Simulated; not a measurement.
CdS: response to strain

The parent structure is CdS in the zinc blende structure (space group F-43m, No. 216; a = 5.927 Å). Axes: x, y, z lie along the cube axes.

Strains are applied to the cell and any free atomic positions relax; under biaxial strain the out-of-plane vector relaxes too; under stress the whole cell relaxes.

Computed with Kohn–Sham DFT with the PBE functional, run with PAW and 420 eV plane waves, no spin-orbit coupling, earlier PAW set.

Notes on the quantities. pressure: mean of the normal stresses, compression positive; energy relative to the base: free energy F.

```json
[
 {"change": "base", "pressure": "0.00 GPa", "space group": "F-43m (No. 216)", "volume per atom": "26.03 Å³", "band gap": "1.04 eV", "energy relative to the base": "0 meV/atom"},
 {"change": "biaxial strain −2.90 %, plane normal [001], relaxed out of plane", "pressure": "0.99 GPa", "space group": "I-4m2 (No. 119)", "volume per atom": "25.52 Å³", "band gap": "1.00 eV", "energy relative to the base": "+6.9 meV/atom"},
 {"change": "biaxial strain −0.83 %, plane normal [001], relaxed out of plane", "pressure": "0.27 GPa", "space group": "I-4m2 (No. 119)", "volume per atom": "25.89 Å³", "band gap": "1.03 eV", "energy relative to the base": "+0.5 meV/atom"},
 {"change": "biaxial strain +1.06 %, plane normal [001], relaxed out of plane", "pressure": "-0.33 GPa", "space group": "I-4m2 (No. 119)", "volume per atom": "26.18 Å³", "band gap": "0.98 eV", "energy relative to the base": "+0.8 meV/atom"},
 {"change": "isotropic strain +1.23 %", "pressure": "-1.80 GPa", "space group": "F-43m (No. 216)", "volume per atom": "27.00 Å³", "band gap": "0.96 eV", "energy relative to the base": "…"},
 {"change": "uniaxial strain ε_yy = −3.82 %", "pressure": "2.23 GPa", "space group": "I-4m2 (No. 119)", "volume per atom": "25.03 Å³", "band gap": "1.05 eV", "energy relative to the base": "+8.1 meV/atom"},
 {"change": "uniaxial strain ε_zz = +1.82 %", "pressure": "-0.93 GPa", "space group": "I-4m2 (No. 119)", "volume per atom": "26.50 Å³", "band gap": "0.98 eV", "energy relative to the base": "+1.8 meV/atom"},
 {"change": "tensor shear ε_yz = −3.81 %", "pressure": "-0.05 GPa", "space group": "Imm2 (No. 44)", "volume per atom": "25.99 Å³", "band gap": "0.85 eV", "energy relative to the base": "+12 meV/atom"},
 {"change": "uniaxial stress, 1 GPa compression along x", "pressure": "–", "space group": "I-4m2 (No. 119)", "volume per atom": "25.83 Å³", "band gap": "0.95 eV", "energy relative to the base": "+3.5 meV/atom"},
 {"change": "uniaxial stress, 2 GPa tension along z", "pressure": "–", "space group": "I-4m2 (No. 119)", "volume per atom": "26.28 Å³", "band gap": "0.91 eV", "energy relative to the base": "…"}
]
```

Question: Complete the table.

Answer: 
- isotropic strain +1.23 %, energy relative to the base: +5.6 meV/atom
- uniaxial stress, 2 GPa tension along z, energy relative to the base: +9.0 meV/atom

Beyond what the load breaks, stability against distortions was not tested.
